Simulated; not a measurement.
Cell and atoms of amorphous W$_{16}$Si$_{32}$: The frame is taken from the quench, at a set temperature of 300 K (mean kinetic temperature of the stretch 315 K), run with the CHGNet potential and a short-range wall. The volume is set by the preparation, not predicted. It is a model cell: composition and starting density were chosen by hand, and all elements were melted together. Levels lie close to the Fermi energy in this frame, and no moments were tried. The stretch lasted under a few ps.

```
CELL_PARAMETERS angstrom
      8.97620     0.00000     0.00000
      0.00000     8.97620     0.00000
      0.00000     0.00000     8.97620
ATOMIC_POSITIONS crystal
  W  0.59551 0.15370 0.67451
  W  0.22211 0.82536 0.65716
  W  0.60781 0.65805 0.24638
  W  0.11401 0.22200 0.98992
  W  0.24380 0.27300 0.30097
  W  0.04762 0.72829 0.15637
  W  0.89898 0.95915 0.99222
  W  0.72953 0.80226 0.54287
  W  0.64587 0.13066 0.16045
  W  0.06215 0.09110 0.71524
  W  0.92390 0.47752 0.91666
  W  0.00314 0.58365 0.61901
  W  0.24991 0.89913 0.95132
  W  0.74211 0.33073 0.38857
  W  0.53499 0.54247 0.95293
  W  0.01554 0.88350 0.44667
  Si 0.84533 0.10178 0.51354
  Si 0.32405 0.67921 0.11484
  Si 0.67641 0.90202 0.81173
  Si 0.92656 0.18279 0.22357
  Si 0.79695 0.88088 0.24973
  Si 0.54831 0.26321 0.92173
  Si 0.93015 0.84194 0.72876
  Si 0.32361 0.10708 0.77644
  Si 0.48033 0.43123 0.25993
  Si 0.14995 0.36515 0.75429
  Si 0.49539 0.17706 0.40846
  Si 0.79222 0.37519 0.66265
  Si 0.88378 0.59788 0.36498
  Si 0.79263 0.69547 0.03288
  Si 0.52356 0.85691 0.04572
  Si 0.47531 0.92578 0.58543
  Si 0.82876 0.20068 0.86778
  Si 0.51587 0.92549 0.31532
  Si 0.29824 0.41714 0.04877
  Si 0.25160 0.48597 0.51056
  Si 0.14083 0.64416 0.86740
  Si 0.13603 0.00993 0.20291
  Si 0.24462 0.05168 0.47036
  Si 0.60273 0.55702 0.51111
  Si 0.73874 0.62157 0.76565
  Si 0.04250 0.44306 0.18372
  Si 0.44349 0.69456 0.73066
  Si 0.73714 0.39752 0.10571
  Si 0.04031 0.30359 0.50623
  Si 0.43862 0.40226 0.68905
  Si 0.24250 0.73051 0.36895
  Si 0.37470 0.12919 0.08047
```

Computed with PBE, scalar-relativistic without spin-orbit coupling (plane waves to 420 eV, PAW). Sampling: one k-point at (1/4, 1/4, 1/4); Fermi-Dirac width 0.1 eV; no spin polarisation. One k-point is coarse where levels lie close to the Fermi energy, as here: forces can move by some tenths of an eV/Å on a denser mesh.

**Question.** What static pressure (without the ions' kinetic part) does the frame have on this sampling and cutoff?

**Answer.** -0.52 GPa

**Question.** Which atoms bear the largest forces, and how large is the r.m.s. force component?

**Answer.** Si25 (2.13 eV/Å along [-0.39, -0.88, 0.25]), Si19 (1.91 eV/Å along [-0.19, 0.87, 0.46]), Si23 (1.67 eV/Å along [0.77, 0.45, 0.45]), Si24 (1.57 eV/Å along [0.97, -0.24, 0.06]), W13 (1.56 eV/Å along [-0.88, 0.24, 0.40]), W8 (1.56 eV/Å along [-0.87, 0.26, -0.41]), W16 (1.48 eV/Å along [-0.60, -0.19, -0.78]), Si43 (1.41 eV/Å along [0.49, -0.57, 0.67]). The r.m.s. component is 0.61 eV/Å.
